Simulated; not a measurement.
A stack in vacuum: CdI2 (1×1) on Bi2Se3 (1×1), started at antiparallel, shifted by (2/3,1/3) (CdI2 octahedral (1T); facing atoms over hollows or bridges; layers strained to one cell).

Values marked by level come from PBE+D3(BJ) (plane waves to 420 eV, PAW); PBE+D3(BJ) with spin-orbit coupling (plane waves to 420 eV, PAW); HSE06 (plane waves to 420 eV, PAW). Geometries and values that name no level are of the first. Values not marked SOC have no spin–orbit coupling. Its k-point mesh 9×9×1, Fermi–Dirac width 0.01 eV. HSE06 ran on meshes of its own (6×6×1); its edges and gaps are taken over the mesh and over extra points off it, mostly where PBE has its edges. A dipole correction is on.

Task: Predict its spacing, binding, gap and band alignment.

Result: 
| Quantity | Result |
|---|---|
| gap between facing atomic planes | 3.06 Å |
| step of the vacuum level across the stack (top less bottom) | -0.16 eV |
| in-plane strain of CdI2 against the same sheet relaxed alone | -2.8 % |
| interaction energy of the frozen layers | -17.9 meV/Å² |
| interaction energy without the D3 term at this geometry | +3.0 meV/Å² |
| PBE gap over the mesh and listed points off it | 0.92 eV, indirect (lowest direct gap 1.14 eV) |
| valence and conduction edges under the vacuum level of the lower face | 5.92 and 5.00 eV |
| HSE06 gap at the same geometry | 1.45 eV |
| PBE+SOC gap at the same geometry | 0.41 eV |
| valence and conduction offsets, upper less lower, from the shift of the potential inside the sheets | -0.26 and +1.09 eV |
| pair of offsets from the separate layers' vacuum levels | -0.08 and +1.27 eV |
| alignment | type I (straddling) |
